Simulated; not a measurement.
Consider this model of amorphous Si22O22C11N11H8.

```xyz
74
Lattice="9.9124 -0.0206 -0.0493 -0.0206 9.8844 -0.0419 -0.0493 -0.0419 9.7387" Properties=species:S:1:pos:R:3 pbc="T T T"
Si     7.1241     1.9846     3.9538
Si     2.5495     3.3420     3.7784
Si     8.9741     0.1632     9.1638
Si     4.1690     3.5304     0.6913
Si     9.2060     0.7651     2.5429
Si     2.0039     9.2316     8.7377
Si     1.6517     7.5769     4.6621
Si     4.4029     4.7057     2.7809
Si     4.2751     1.4852     8.5602
Si     2.2995     8.4381     2.0822
Si     7.0338     2.1663     7.1762
Si     6.0964     6.6123     8.1136
Si     4.5339     1.8821     5.4971
Si     7.0073     8.3927     0.7658
Si     9.4915     6.7679     2.1565
Si     5.3454     1.1853     1.0139
Si     7.9061     9.1588     3.9676
Si     9.4420     4.1346     4.0720
Si     6.3412     6.7193     4.5651
Si     9.1752     4.2451     6.9828
Si     4.8199     9.2037     3.9576
Si     0.4210     7.7992     7.3117
O      4.2284     1.4994     2.2698
O      7.9819     3.4808     4.3460
O      4.1623     5.1310     1.1151
O      2.9817     0.4927     8.1842
O      8.1219     7.6242     1.7341
O      5.1367     7.8149     4.7817
O      3.1366     2.7209     5.2204
O      5.7328     2.8274     0.7411
O      3.0193     4.9611     3.6820
O      9.6372     0.4354     0.9601
O      7.7118     8.9770     9.1890
O      3.5129     2.9249     9.0261
O      0.1868     3.7194     8.3018
O      3.6954     8.7106     2.8055
O      9.2791     5.3988     3.0208
O      9.8323     4.7841     5.5696
O      2.4228     8.9531     0.5557
O      4.1610     0.3336     5.0866
O      5.6346     2.5910     4.4944
O      7.7639     7.5265     4.3063
O      0.3183     7.8717     5.7102
O      8.0277     1.9364     2.5004
C      9.4989     2.4906     7.5829
C      8.4337     1.7867     8.4482
C      9.7305     6.2309     9.1440
C      3.2644     7.0664     7.6612
C      0.9537     7.7551     2.9307
C      7.2885     4.1171     7.4018
C      0.7352     1.5865     3.5618
C      6.0037     5.5044     3.1950
C      3.6861     2.8489     2.3483
C      6.3686    -0.0011     3.2222
C      7.6033     1.1817     5.5904
N      0.0785     6.1797     0.6218
N      6.4247     4.8786     7.9181
N      6.2944     9.7578     1.6472
N      5.2314     1.8148     7.1393
N      9.5598     6.3487     7.8984
N      0.8379     3.0845     3.6527
N      2.1769     7.7277     7.8034
N      5.9927     7.1998     0.0359
N      8.0024    -0.0390     5.6876
N      0.3338     9.2323     8.3119
N      4.3210     6.5492     7.6808
H      5.3020     6.6767     0.5858
H      6.3856     5.8854     2.2411
H      0.7056     1.1332     4.5686
H      6.4865     5.9587     5.8122
H      8.2415     2.4211     9.3284
H      1.6729     1.2095     3.1087
H      6.6889     4.6858     3.4682
H      0.3687     1.8644     7.2235
```

All values below come from PBE, scalar-relativistic without spin-orbit coupling (plane waves to 420 eV, PAW). In the spin-polarised cell the level spacing at the Fermi energy can part levels of unlike spin.

It comes from a melt-quench run on a machine-learned potential (CHGNet), relaxed afterwards by DFT. O and N atoms were pushed apart under 1.9 Å during the dynamics, to hinder bonds among them. The hot cell started wider than the set density and was brought back towards it in steps. It is the lowest in DFT energy of 2 quenches. It is a model cell: composition and starting density were chosen by hand, and all elements were melted together. No dispersion term was used. Its density started from a set value of 2.20 and ended at 2.20 g/cm³. The simulated quench (nominally 470 K/ps over its main leg) is rapid and tends to freeze in more defects than a deposited or slowly cooled glass has. Values belong to this one cell and scatter from quench to quench. The volume was held where the preparation left it and the shape relaxed, at a PBE pressure of -0.5 GPa (tension). Stress components on the final sampling reach 0.7 GPa. Cycles of charging lowered its energy after that relaxation.

Neighbours within Si-Si 2.60 Å, Si-O 1.94 Å, Si-C 2.19 Å, Si-N 2.04 Å, Si-H 1.70 Å, O-O 1.58 Å, O-C 1.70 Å, O-N 1.64 Å, O-H 1.16 Å, C-C 1.78 Å, C-N 1.74 Å, C-H 1.32 Å, N-N 1.70 Å, N-H 1.26 Å, H-H 0.90 Å count as bonded. Two cations that share two anions don't count as bonded, nor two that share one unless they lie closer than Si-Si 2.38 Å, Si-C 2.00 Å, C-C 1.63 Å.

Q: Give the coordination numbers, mean bond lengths and angles.

A: 
```yaml
Mean coordination of Si: 3.82 (1 with 2, 2 with 3, 19 with 4)
Mean coordination of O: 2.00 (22 with 2)
Mean coordination of C: 3.27 (2 with 2, 4 with 3, 5 with 4)
Mean coordination of N: 2.55 (5 with 2, 6 with 3)
Mean coordination of H: 1.00 (8 with 1)
Mean Si-O bond: 1.665 Å (spread 0.036 Å, 42 counted)
Mean Si-N bond: 1.771 Å (spread 0.033 Å, 19 counted)
Mean Si-C bond: 1.888 Å (spread 0.065 Å, 18 counted)
Mean C-N bond: 1.313 Å (spread 0.126 Å, 8 counted)
Bond angle at Si: mean 108.8°, spread 12.6°
Bond angle at O: mean 126.8°, spread 23.3°
Bond angle at C: mean 114.0°, spread 20.0°
Bond angle at N: mean 121.8°, spread 14.7°
```

Q: Which atoms depart from the most common coordination of their element?

A: Si7 has 2 (O43 1.72 Å, C49 1.88 Å); Si10 has 3 (O36 1.60 Å, O39 1.62 Å, C49 1.73 Å); Si12 has 3 (N63 1.76 Å, N57 1.78 Å, N66 1.83 Å); C47 has 2 (N56 1.19 Å, N60 1.26 Å); C48 has 2 (N66 1.18 Å, N62 1.28 Å); C49 has 3 (Si10 1.73 Å, Si15 1.83 Å, Si7 1.88 Å); C50 has 3 (N57 1.26 Å, Si20 1.94 Å, Si11 1.98 Å); C54 has 3 (N58 1.54 Å, Si21 1.84 Å, Si17 1.89 Å; Si1 at 2.25 Å just beyond); C55 has 3 (N64 1.29 Å, Si1 1.88 Å, Si11 1.95 Å); N56 has 2 (C47 1.19 Å, Si15 1.77 Å); N57 has 2 (C50 1.26 Å, Si12 1.78 Å); N60 has 2 (C47 1.26 Å, Si22 1.75 Å); N64 has 2 (C55 1.29 Å, Si17 1.81 Å); N66 has 2 (C48 1.18 Å, Si12 1.83 Å).
